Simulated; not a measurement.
A working input for BeF2 (P3_121, 9 atoms in the cell) (DFT, LDA (PW92), plane waves, default PAW files made with PBE):

Input:
```yaml
# BeF2
crystal:
  lattice:
    - [4.688000, 0.000000, 0.000000]
    - [-2.344000, 4.059927, 0.000000]
    - [0.000000, 0.000000, 5.185000]
  atoms:
    - { symbol: Be, position: [0.470000, 0.000000, 0.333333] }
    - { symbol: Be, position: [0.000000, 0.470000, 0.666667] }
    - { symbol: Be, position: [0.530000, 0.530000, 0.000000] }
    - { symbol: F, position: [0.419000, 0.269000, 0.213000] }
    - { symbol: F, position: [0.731000, 0.150000, 0.546333] }
    - { symbol: F, position: [0.850000, 0.581000, 0.879667] }
    - { symbol: F, position: [0.269000, 0.419000, 0.787000] }
    - { symbol: F, position: [0.150000, 0.731000, 0.453667] }
    - { symbol: F, position: [0.581000, 0.850000, 0.120333] }
kpoints:
  mp_grid:
    grid: [6, 6, 5]
hamiltonian:
  xc: lda
  pseudopotentials:
    kind: paw
scf:
  occupations:
    method: gaussian
    width: 0.1
output:
  forces: true
  eigenvalues: true
  stress: true
```

The run converged in 6 iterations: free energy E − TS (on the zero of these files) -5040.0476 eV; top of the valence band (on the code's own zero) -1.78 eV; gap on the k-point mesh 8.25 eV; pressure -0.16 GPa; largest force (vector length) 0.134 eV/Å. Each of these slips is then made, one at a time:

(1)
```diff
-    method: gaussian
-    width: 0.1
+    method: fermi_dirac
+    width: 1.36
```

(2)
```diff
+total_charge: -1.0
```

### Question
Predict the outcome of each change.

### Answer

(1) A smearing width that is far too large. The run converged in 7 iterations without an error; against the sound input the free energy falls by 49.8 meV/atom, the pressure goes from -0.16 to 1.50 GPa, the largest force goes from 0.134 to 0.161 eV/Å and the gap on the mesh goes from 8.250 to 8.298 eV.

(2) An unintended net charge. The run converged in 7 iterations without an error; against the sound input the pressure goes from -0.16 to 3.69 GPa, the largest force goes from 0.134 to 0.150 eV/Å and no clean gap remains on the mesh (levels overlap or are partly filled), against 8.25 eV before.

The starting cell comes from a database of published, mostly measured structures (it also holds non-ambient and calculated ones), without a prior relaxation at this level. The program's pressure includes its estimate of the finite-basis (Pulay) stress.

Left out of this page: 4 runs of the series outside the window shown, repeating another row's setting, or not comparable; 1 run of the series on a method kept out of this collection.
